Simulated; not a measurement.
We consider CsCl-type TiCo, described by PBEsol (PAW).

Run with plane-wave cutoff 560 eV, 16×16×16 k mesh, Fermi–Dirac smearing 0.1 eV, perturbation theory, no spin polarisation, scalar-relativistic PAW data made under PBE.

Computed at the level's own relaxed cell.

CoTi is taken in the cubic space group Pm-3m (No. 221), the CsCl type structure, Pearson symbol cP2. Conventional cell: a = b = c = 2.933 Å, α = β = γ = 90.00°. Ti on 1a is surrounded by 8 Co at 2.540 Å and 6 Ti at 2.933 Å. Co on 1b has 8 Ti at 2.540 Å and 6 Co at 2.933 Å. (Neighbours: up to the widest gap in distance over summed covalent radii, below 1.35, at either atom.)

Harmonic phonon frequencies (cm⁻¹; i marks an imaginary mode):

| q point | frequencies |
|---|---|
| Γ | 0 0 0 226 226 226 |
| X | 136 136 158 158 177 326 |
| M | … |
| R | 136 136 136 283 283 283 |

**Question.** What belongs in the gaps?

**Answer.** 
- M, frequencies: 106 106 124 168 284 284

No imaginary mode appears at these points.
